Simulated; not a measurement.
# P: element substitutions

Take P in the black-P type structure (space group Cmce, No. 64; layered, stacked along the Cartesian y axis) as the base.

```yaml
crystal:
  lattice:
    - [1.65109, -5.34545, 0.00000]
    - [1.65109, 5.34545, 0.00000]
    - [0.00000, 0.00000, 4.46660]
  atoms:
    - { symbol: P, position: [0.40091, 0.59909, 0.58506] }
    - { symbol: P, position: [0.59909, 0.40091, 0.41494] }
    - { symbol: P, position: [0.90091, 0.09909, 0.91494] }
    - { symbol: P, position: [0.09909, 0.90091, 0.08506] }
```

Each row replaces one element on all its sites; cell and atoms are relaxed. All three substituted cells leave the black-P structure type on relaxing.

Calculations: unnamed code, r2SCAN+rVV10, PAW, cutoff 500 eV, no spin-orbit coupling, earlier PAW set.

| change | shortest interatomic distance | density |
|---|---|---|
| base | 4.182 bohr | 2.61 g/cm³ |
| P → C | (withheld) | (withheld) |
| P → Cl | 4.909 bohr | 2.51 g/cm³ |
| P → In | 5.708 bohr | 7.30 g/cm³ |

Q: Some entries are withheld; estimate them.

A: 
- P → C, shortest interatomic distance: 2.677 bohr
- P → C, density: 2.26 g/cm³

No phonon test of stability was made. As relaxed here, Cl and In are hypothetical phases, not in the database extracts checked. C, Cl and In all relaxed to Fmmm. C forms flat, graphite-like sheets with three neighbours per atom, stacked otherwise than in ordinary graphite. Cl has no Cl₂ molecules here: each atom has four equally distant neighbours, unlike in real solid chlorine, so its shortest distance is no Cl–Cl single bond.
